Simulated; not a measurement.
(GaSb)19/(InSb)1 zinc blende (110) superlattice on InSb (the substrate's cell is 0.3 % off cubic on its mesh, so the two in-plane strains differ)

A (110) superlattice of 19 layers of GaSb and 1 of InSb (both in the zinc blende type), in-plane lattice that of InSb; the cell holds Ga19Sb20In1; the substrate's cell, relaxed on its own mesh, departs from cubic by 0.3 %.

These are PBE (plane waves to 420 eV, PAW) values and carry that method's errors. Scalar-relativistic, without spin–orbit coupling; with elements this heavy it can move edges by tenths of an eV. Its k-point mesh 7×5×1, Fermi–Dirac width 0.01 eV.

* **period**: 42.92 Å
* **in-plane lattice vector**: 4.696 Å
* **strain of bulk GaSb held on this lattice, in plane and along the normal**: +6.87 and +6.59 %, then -3.07 %
* **PBE gap of the superlattice over the mesh and listed points off it**: closed, bands overlapping by 0.5 eV

```xyz
40
Lattice="4.6965 0.0000 0.0000 0.0000 6.6248 0.0000 0.0000 0.0000 42.9195" Properties=species:S:1:pos:R:3 pbc="T T T"
Ga     0.0000     0.0476    -0.0147
Sb     2.3482     1.5944     0.0228
Ga     2.3482     3.3392     2.1232
Sb     0.0000     4.9221     2.0969
Ga     0.0000     0.0272     4.2340
Sb     2.3482     1.6188     4.2528
Ga     2.3482     3.3398     6.3876
Sb     0.0000     4.9310     6.3752
Ga     0.0000     0.0272     8.5150
Sb     2.3482     1.6176     8.5211
Ga     2.3482     3.3391    10.6575
Sb     0.0000     4.9301    10.6529
Ga     0.0000     0.0283    12.7907
Sb     2.3482     1.6173    12.7930
Ga     2.3482     3.3404    14.9288
Sb     0.0000     4.9309    14.9276
Ga     0.0000     0.0295    17.0643
Sb     2.3482     1.6182    17.0650
Ga     2.3482     3.3412    19.2010
Sb     0.0000     4.9315    19.2010
Ga     0.0000     0.0295    21.3377
Sb     2.3482     1.6182    21.3370
Ga     2.3482     3.3404    23.4731
Sb     0.0000     4.9309    23.4744
Ga     0.0000     0.0283    25.6113
Sb     2.3482     1.6173    25.6089
Ga     2.3482     3.3391    27.7445
Sb     0.0000     4.9301    27.7491
Ga     0.0000     0.0272    29.8870
Sb     2.3482     1.6176    29.8808
Ga     2.3482     3.3398    32.0144
Sb     0.0000     4.9310    32.0267
Ga     0.0000     0.0272    34.1679
Sb     2.3482     1.6188    34.1492
Ga     2.3482     3.3392    36.2788
Sb     0.0000     4.9221    36.3051
Ga     0.0000     0.0476    38.4166
Sb     2.3482     1.5944    38.3792
In     2.3482     3.3836    40.6607
Sb     0.0000     5.1173    40.6607
```
